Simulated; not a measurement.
Here is the system:

```xyz
5
Lattice="3.9837 0.0000 0.0000 0.0000 3.9837 0.0000 0.0000 0.0000 3.9080" Properties=species:S:1:pos:R:3 pbc="T T T"
Sr     0.0000     0.0000     0.0000
Ti     1.9918     1.9918     1.9540
O      1.9918     0.0000     1.9540
O      0.0000     1.9918     1.9540
O      1.9918     1.9918     0.0000
```

No spin polarisation.

The values are results of an electronic-structure code, PBE, PAW, cutoff 420 eV, no spin-orbit coupling, not measurements. Γ-centred 8×8×8 mesh, Fermi–Dirac width 0.05 eV.

### Question
Predict the pressure (mean of the normal stresses, compression positive).

### Answer
-2.63 GPa.

### Question
Estimate the band gap.

### Answer
1.78 eV.

### Question
What is the computed space group?

### Answer
P4/mmm (No. 123).

The cells carry an imposed strain or load. Stability against distortions was not tested. The final runs are not spin-polarised. The cell was made from SrTiO$_{3}$ in the cubic perovskite structure (space group Pm-3m, No. 221) by this change: biaxial strain +1.20 %, plane normal [001], relaxed out of plane. Many cubic perovskites are stable only at high temperature; tilts and polar distortions were not tested.
